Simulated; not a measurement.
## Ga2O3, pressure series

Consider Ga2O3 (space group C2/m, No. 12; a = 12.456 Å, b = 3.083 Å, c = 5.877 Å, α = 90.00°, β = 103.70°, γ = 90.00°).

Cell and atoms are relaxed at each pressure. At 22.5 GPa the cell has changed shape strongly within the same space group (a = 10.84 Å, c = 6.08 Å), so that row does not continue the smooth compression of the lower pressures.

Method: PBE, PAW, cutoff 420 eV, without spin-orbit coupling, earlier PAW set.

Notes on the quantities. enthalpy: H = E + PV relative to the base's energy.

```json
[
 {"variant": "base", "volume per atom": "10.96 Å³", "enthalpy": "–", "band gap": "2.01 eV", "smallest direct gap": "2.04 eV"},
 {"variant": "pressure 0.9 GPa", "volume per atom": "10.90 Å³", "enthalpy": "+0.06 eV/atom", "band gap": "2.06 eV", "smallest direct gap": "2.08 eV"},
 {"variant": "pressure 2.1 GPa", "volume per atom": "10.82 Å³", "enthalpy": "+0.14 eV/atom", "band gap": "2.11 eV", "smallest direct gap": "2.14 eV"},
 {"variant": "pressure 4.5 GPa", "volume per atom": "10.67 Å³", "enthalpy": "+0.30 eV/atom", "band gap": "2.22 eV", "smallest direct gap": "2.25 eV"},
 {"variant": "pressure 9 GPa", "volume per atom": "10.40 Å³", "enthalpy": "+0.60 eV/atom", "band gap": "2.41 eV", "smallest direct gap": "2.44 eV"},
 {"variant": "pressure 15 GPa", "volume per atom": "[?]", "enthalpy": "+0.98 eV/atom", "band gap": "[?]", "smallest direct gap": "[?]"},
 {"variant": "pressure 22.5 GPa", "volume per atom": "9.43 Å³", "enthalpy": "+1.44 eV/atom", "band gap": "2.86 eV", "smallest direct gap": "2.87 eV"}
]
```

**Question.** Some entries are withheld; estimate them.

**Answer.** 
- pressure 15 GPa, volume per atom: 10.09 Å³
- pressure 15 GPa, band gap: 2.65 eV
- pressure 15 GPa, smallest direct gap: 2.67 eV

Load acts through the strain it causes; cell and atoms are relaxed under it. Whether these cells are dynamically stable was not tested. Competing high-pressure phases were not computed.
